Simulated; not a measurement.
Consider BN in the zinc blende structure (space group F-43m, No. 216; a = 3.6241 Å).

(Cell as relaxed with PBE.)

Levels (PAW, earlier PAW set): PBE (420 eV, no spin-orbit coupling); PBEsol (420 eV, no spin-orbit coupling).

Each level relaxes its own structure.

```json
[
 {"base": "volume per atom", "PBE": "5.95 Å³", "PBEsol": "5.86 Å³"},
 {"base": "lattice parameter a", "PBE": "3.624 Å", "PBEsol": "3.605 Å"},
 {"base": "band gap", "PBE": "4.46 eV", "PBEsol": "4.29 eV"}
]
```

Modification: every N is replaced by Bi; the structure is relaxed again.

```csv
quantity,PBE,PBEsol
shift of the gap caused by the change,-4.32 eV,-3.86 eV
lattice parameter a,5.524 Å,5.457 Å
```

PBE's shift of the gap caused by the change lies 0.46 eV below PBEsol's; PBE's lattice parameter a lies 0.067 Å above PBEsol's (1.2 %). Neither level is exact; PBEsol is the comparison here, not a measurement.

Spin-orbit coupling, missing from the scalar runs, can matter with Bi. No phonon test of stability was made. As relaxed here, BiB is a hypothetical phase, not in the database extracts checked.
